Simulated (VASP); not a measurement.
**SnO2: band gap against strain**

SnO2 (rutile, P4_2/mnm, 12.142 Å³/atom and stress up to 0.21 GPa in the relaxed cell, c along z) under a strain ε along c (axis z), the other axes held. r2SCAN in VASP (plane waves, PAW), 600 eV, 8×8×10 Γ-centred mesh, Gaussian smearing 0.05 eV; ions are relaxed, or left where forces stay under 0.02 eV/Å, within the symmetry of each cell. Gaps are the smallest on the run's k-mesh, which can miss an edge that lies off it, without spin-orbit coupling; in all rows the valence edge lies at Γ and the conduction edge at Γ.

Here s stands for strain and Eg for gap.

| strain (%) | gap (eV) |
|---|---|
| 0.00 | 1.735 |
| 0.50 | 1.664 |
| 1.00 | 1.592 |
| 1.50 | 1.520 |
| 2.00 | ? |

The 4 complete rows are fitted with a straight line, Eg against s. Means: s 0.75000, Eg 1.6277. About the means, the sum of products is -0.17925 and the sum of squares of s is 1.2500; the slope is their ratio. Least squares gives Eg = 1.7353 - 0.14340·s. Residuals (row less fit): -0.0003, 0.0004, 0.0001, -0.0002; standard error 0.0004 (degrees of freedom: 2). Over these rows the gap moves by -14.34 ± 0.03 eV per unit strain.

**Question.** What does the fit predict for Eg at s = 2.00, and how far is the calculated value from it?

**Answer.** Eg = 1.7353 - 0.14340 × 2.0 = 1.4485 eV. The calculation gives 1.449 eV, which the fit meets to the printed digits. The row lies outside the fitted rows, so this is an extrapolation. The scatter of the fitted rows lies at the last printed digit.

Spin-orbit coupling is left out, which can shift this property for SnO2. Rows are the converged runs of the series near zero and its far end, less any whose ions stayed unrelaxed beside relaxed ones; series whose fitted rows scatter by over a few per cent of the range, as at a crossing or softening among them, aren't shown in this form. Most that stay on the fit to the last digits aren't either.
